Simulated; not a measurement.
**EuO in the rock salt structure (space group Fm-3m, No. 225; ferromagnetic)**

Space group Fm-3m (No. 225); a = 5.047 Å, b = 5.047 Å, c = 5.047 Å, α = 90.00°, β = 90.00°, γ = 90.00°

```tsv
atom	site	symmetry	x	y	z
O	4a	m-3m	0.0000	0.0000	0.0000
Eu	4b	m-3m	0.5000	0.5000	0.5000
```
(The calculation used a cell of 2 atoms; values per cell refer to that cell.)

Level of theory: r2SCAN, scalar-relativistic without spin-orbit coupling. k-mesh 16×16×16 (Γ-centred); smearing 0.05 eV (Fermi–Dirac).

Volume per atom: 16.07 Å³
Density: 8.68 g/cm³
Band gap: zero
Magnetic state: ferromagnetic
Total energy: -4676.133 eV/atom (σ→0; compares only within this code and set-up)

The magnetic state is the one reached from the starting moments; the real material's order can differ, and small cells can't hold many antiferromagnetic ones. The state of the 4f shell was not checked for lower solutions. Stability against distortions was not tested. No Hubbard U is applied, and correlation can decide whether such a compound is a metal.
